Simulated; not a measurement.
```yaml
crystal:
  lattice:
    - [11.61059, 0.00016, -0.00064]
    - [0.00016, 11.60837, 0.00039]
    - [-0.00064, 0.00039, 11.60883]
  atoms:
    - { symbol: Ga, position: [0.50025, 0.00067, 0.01477] }
    - { symbol: Ga, position: [0.75051, 0.25011, 0.99978] }
    - { symbol: Ga, position: [0.75753, 0.00705, 0.24421] }
    - { symbol: Ga, position: [0.00095, 0.00002, 0.99891] }
    - { symbol: Ga, position: [0.24313, 0.25681, 0.00610] }
    - { symbol: Ga, position: [0.50000, 0.49898, 0.99902] }
    - { symbol: Ga, position: [0.75693, 0.74277, 0.00607] }
    - { symbol: Ga, position: [0.24870, 0.00001, 0.25136] }
    - { symbol: Ga, position: [0.49982, 0.25034, 0.25038] }
    - { symbol: Ga, position: [0.74995, 0.49875, 0.25072] }
    - { symbol: Ga, position: [0.49377, 0.00636, 0.50582] }
    - { symbol: Ga, position: [0.75099, 0.25125, 0.49788] }
    - { symbol: Ga, position: [0.75620, 0.00653, 0.74384] }
    - { symbol: Ga, position: [0.00115, 0.49977, 0.00123] }
    - { symbol: Ga, position: [0.24778, 0.74971, 0.00006] }
    - { symbol: Ga, position: [0.00007, 0.25105, 0.25081] }
    - { symbol: Ga, position: [0.24786, 0.49970, 0.24975] }
    - { symbol: Ga, position: [0.49383, 0.74227, 0.24498] }
    - { symbol: Ga, position: [0.00140, 0.00130, 0.49786] }
    - { symbol: Ga, position: [0.24822, 0.25003, 0.49974] }
    - { symbol: Ga, position: [0.49377, 0.49394, 0.49186] }
    - { symbol: Ga, position: [0.76381, 0.75019, 0.49994] }
    - { symbol: Ga, position: [0.24116, 0.99490, 0.74489] }
    - { symbol: Ga, position: [0.50659, 0.25738, 0.74467] }
    - { symbol: Ga, position: [0.75736, 0.49398, 0.75718] }
    - { symbol: Ga, position: [0.00220, 0.75006, 0.24979] }
    - { symbol: Ga, position: [0.00136, 0.49890, 0.50009] }
    - { symbol: Ga, position: [0.24814, 0.74882, 0.49777] }
    - { symbol: Ga, position: [0.00162, 0.25010, 0.74995] }
    - { symbol: Ga, position: [0.24868, 0.49904, 0.74984] }
    - { symbol: Ga, position: [0.48586, 0.75021, 0.75004] }
    - { symbol: Ga, position: [0.00054, 0.74887, 0.75111] }
    - { symbol: As, position: [0.62735, 0.12918, 0.12736] }
    - { symbol: As, position: [0.87535, 0.37498, 0.12517] }
    - { symbol: As, position: [0.87729, 0.12731, 0.37472] }
    - { symbol: As, position: [0.12307, 0.12536, 0.12688] }
    - { symbol: As, position: [0.37449, 0.37677, 0.12676] }
    - { symbol: As, position: [0.62508, 0.62089, 0.12503] }
    - { symbol: As, position: [0.87900, 0.87497, 0.12491] }
    - { symbol: As, position: [0.37281, 0.12699, 0.37507] }
    - { symbol: As, position: [0.62488, 0.37339, 0.37304] }
    - { symbol: As, position: [0.87939, 0.62284, 0.37302] }
    - { symbol: As, position: [0.62699, 0.12924, 0.62268] }
    - { symbol: As, position: [0.87716, 0.37337, 0.62504] }
    - { symbol: As, position: [0.87725, 0.12695, 0.87476] }
    - { symbol: As, position: [0.12485, 0.62473, 0.12514] }
    - { symbol: As, position: [0.37093, 0.87279, 0.12748] }
    - { symbol: As, position: [0.12489, 0.37488, 0.37488] }
    - { symbol: As, position: [0.37060, 0.62258, 0.37286] }
    - { symbol: Sb, position: [0.62527, 0.87646, 0.37325] }
    - { symbol: As, position: [0.12305, 0.12544, 0.62303] }
    - { symbol: As, position: [0.37314, 0.37500, 0.62288] }
    - { symbol: Sb, position: [0.62503, 0.62197, 0.62501] }
    - { symbol: As, position: [0.88148, 0.87728, 0.62503] }
    - { symbol: Sb, position: [0.37349, 0.12654, 0.87519] }
    - { symbol: As, position: [0.62731, 0.37503, 0.87680] }
    - { symbol: As, position: [0.87924, 0.62274, 0.87733] }
    - { symbol: As, position: [0.12465, 0.87502, 0.37475] }
    - { symbol: As, position: [0.12480, 0.62466, 0.62489] }
    - { symbol: As, position: [0.36808, 0.87531, 0.62264] }
    - { symbol: As, position: [0.12308, 0.37664, 0.87529] }
    - { symbol: As, position: [0.37052, 0.62280, 0.87685] }
    - { symbol: Sb, position: [0.62638, 0.87494, 0.87669] }
    - { symbol: As, position: [0.12299, 0.87310, 0.87512] }
```

The mixing enthalpy is taken against the end members in the zinc blende type, relaxed in the same cell and mesh.

Method: PBE (plane waves to 420 eV, PAW). No spin–orbit coupling; with elements this heavy it can move edges by tenths of an eV. Its k-point mesh 2×2×2 shifted by 0.5, 0.5, 0.5, Fermi–Dirac width 0.01 eV.

### Question
Give the composition and order of this alloy cell, and its volume, bond lengths, mixing enthalpy and gap.

### Answer
A 64-atom cell of Ga(As,Sb) started in the zinc blende structure, site fractions As 0.875, Sb 0.125, short-range order 0.00 among the nearest mixed sites of the first mixed sublattice (0 is random, a negative value favours unlike neighbours), space group P1 at the end.
| Quantity | Result |
|---|---|
| volume per atom | 24.45 Å³ |
| As–Ga bonds (within 1.22 times the sum of covalent radii) | 2.497 Å on average, from 2.471 to 2.520 (112) |
| Ga–Sb bonds (within 1.22 times the sum of covalent radii) | 2.633 Å on average, from 2.616 to 2.644 (16) |
| mixing enthalpy per site of the mixed sublattice | 21 meV |
| departure of the mean lattice parameter from Vegard's line | under 0.15 %, inside the noise of the relaxations |
| PBE gap over the mesh and listed points off it | closed or nearly so |
